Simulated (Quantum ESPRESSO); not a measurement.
## Convergence test for SiC (P6_3mc, 12 atoms in the cell)

```xyz
12
Lattice="3.1068 0.0000 0.0000 -1.5534 2.6905 0.0000 0.0000 0.0000 15.2460" Properties=species:S:1:pos:R:3 pbc="T T T"
Si     0.0000     1.7937    12.6998
Si     1.5534     0.8968     5.0768
Si     1.5534     0.8968    10.1615
Si     0.0000     1.7937     2.5385
Si     0.0000     0.0000     7.6189
Si     0.0000     0.0000    15.2419
C      0.0000     0.0000    13.3307
C      0.0000     0.0000     5.7077
C      0.0000     1.7937    10.7942
C      1.5534     0.8968     3.1712
C      1.5534     0.8968     8.2560
C      0.0000     1.7937     0.6330
```

Method: PBE, GBRV 1.5 ultrasoft (PBE) pseudopotentials (plane waves; Quantum ESPRESSO).

The starting cell comes from a database of computed structures (which also holds hypothetical and non-ambient phases and stackings), without a prior relaxation at this level. Its lattice was rescaled by a random factor within 2.5 % of one.

Held fixed: occupations = fixed; potentials = {Si: si_pbe_v1.uspp.F.UPF, C: c_pbe_v1.2.uspp.F.UPF}; K_POINTS = automatic 8 8 2 0 0 0; nbnd = 30; conv_thr = 1e-11 Ry. Moved along with it: ecutrho.

ΔF is the free energy per atom less that of the last row (80 Ry).

| ecutwfc | ΔF (meV/atom) | pressure (GPa) | largest force (eV/Å) | gap on the mesh (eV) | plane waves | iterations |
|---|---|---|---|---|---|---|
| 16 Ry | 346.0 | -19.87 | 0.011 | 2.042 | 944 | 12 |
| 20 Ry | 77.4 | -8.32 | 0.003 | 1.996 | 1320 | 13 |
| 24 Ry | ___ | -3.73 | 0.002 | 2.040 | 1734 | 13 |
| 28 Ry | 7.4 | -2.56 | 0.002 | 2.041 | 2189 | 14 |
| 32 Ry | 6.7 | -2.49 | 0.002 | 2.041 | 2652 | 13 |
| 36 Ry | 5.5 | -2.61 | 0.002 | 2.041 | 3199 | 14 |
| 40 Ry | 4.0 | -2.66 | 0.001 | 2.041 | 3702 | 14 |
| 46 Ry | ___ | -2.60 | 0.002 | 2.042 | 4565 | 14 |
| 52 Ry | 1.85 | -2.54 | 0.002 | 2.042 | 5482 | 14 |
| 60 Ry | 1.62 | -2.55 | 0.002 | 2.042 | 6833 | 14 |
| 70 Ry | 0.85 | -2.60 | 0.002 | 2.042 | 8528 | 14 |
| 80 Ry | 0.00 | -2.58 | 0.002 | 2.042 | 10462 | 14 |

Some entries are withheld; supply them.


- 24 Ry, ΔF (meV/atom): 16.0
- 46 Ry, ΔF (meV/atom): 2.3
